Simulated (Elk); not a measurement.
Worked example: self-consistent single point of CaZrN₂ (R-3m, 4 atoms in the cell) in Elk.

Computed with PBEsol, all-electron FP-LAPW, Elk's shipped species files, APW+lo basis with extra local orbitals (Elk).

```
CaZrN2
1.0
    1.66753     0.96275     5.64201
   -1.66753     0.96275     5.64201
    0.00000    -1.92550     5.64201
Ca Zr N
1 1 2
Cartesian
  0.00000   0.00000   0.00000
  0.00000   0.00000   8.46302
  0.00000   0.00000   4.03043
  0.00000   0.00000  12.89562
```

Reference input (self-consistent single point, DFT, PBEsol, all-electron FP-LAPW, Elk's shipped species files, APW+lo basis with extra local orbitals): xctype = 22; rgkmax = 8; stype = 3; swidth = 0.00183747 Ha; ngridk = 8 8 8; tforce = true; gmaxvr = 18 1/bohr; lmaxapw = 10; lmaxo = 8; nxlo = 2; lorbcnd = true; lradstp = 2. This run's input differs from it in these lines:

```diff
@@ -67,3 +67,3 @@
 ngridk
-  8 8 8
+  6 6 6
```

Output, abridged:

```
│ Self-consistent loop started │
│ Loop number : 1 │
 total energy                :     -4388.54126119
│ Loop number : 2 │
 total energy                :     -4388.66157736
RMS change in Kohn-Sham potential (target) :    1.089816613     (  0.1000000000E-05)
Absolute change in total energy (target)   :   0.1203161652     (  0.1000000000E-03)
│ Loop number : 3 │
 total energy                :     -4388.55743433
RMS change in Kohn-Sham potential (target) :    1.077559671     (  0.1000000000E-05)
Absolute change in total energy (target)   :   0.7406398475E-01 (  0.1000000000E-03)
│ Loop number : 4 │
   [... lines left out ...]
Absolute change in total energy (target)   :   0.4535742100E-03 (  0.1000000000E-03)
│ Loop number : 16 │
 total energy                :     -4386.11798840
RMS change in Kohn-Sham potential (target) :   0.6219510123E-06 (  0.1000000000E-05)
Absolute change in total energy (target)   :   0.1878561879E-03 (  0.1000000000E-03)
│ Loop number : 17 │
 total energy                :     -4386.11798703
RMS change in Kohn-Sham potential (target) :   0.2705924432E-06 (  0.1000000000E-05)
Absolute change in total energy (target)   :   0.4832831564E-04 (  0.1000000000E-03)
Convergence targets achieved

│ Loop number : 18 │

Energies :
 Fermi                       :     0.336085877726
 total energy                :     -4386.11798064

Density of states at Fermi energy :   0.3810759015
 (states/Hartree/unit cell)

Estimated indirect band gap :   0.1544121964E-01
 from k-point      1 to k-point     13
Estimated direct band gap   :   0.3911762740E-01
 at k-point     13

Charges :
 core                        :    42.00000000
 valence                     :    32.00000000
 interstitial                :    6.656961896
 muffin-tins (core leakage)
  species :    1 (Ca)
   atom    1                 :    17.98110254     (  0.1667382339E-06)
  species :    2 (Zr)
   atom    1                 :    37.35558372     (  0.1508720966E-04)
  species :    3 (N)
   [... lines left out ...]
   total force               :     0.00000000    0.00000000   -0.00315142
   total magnitude           :     0.00315142
  atom :    2
   Hellmann-Feynman          :    -0.00000000    0.00000000   -0.01379958
   IBS                       :     0.00000000   -0.00000000    0.01695100
   total force               :    -0.00000000   -0.00000000    0.00315142
   total magnitude           :     0.00315142
```

The run converged in 18 iterations. The count includes the last loop, which Elk runs after its targets are met. Against the reference run the free energy rises by 1.8 meV/atom and the gap on the mesh moves little (0.426 to 0.420 eV).

The starting cell comes from a database of computed structures (which also holds hypothetical and non-ambient phases and stackings), without a prior relaxation at this level. Its lattice was rescaled by a random factor within 2.5 % of one. Values depend on the basis (sphere radii, cutoffs, local orbitals), which need not be converged.

Cost on one core of a shared machine: roughly 2 min.
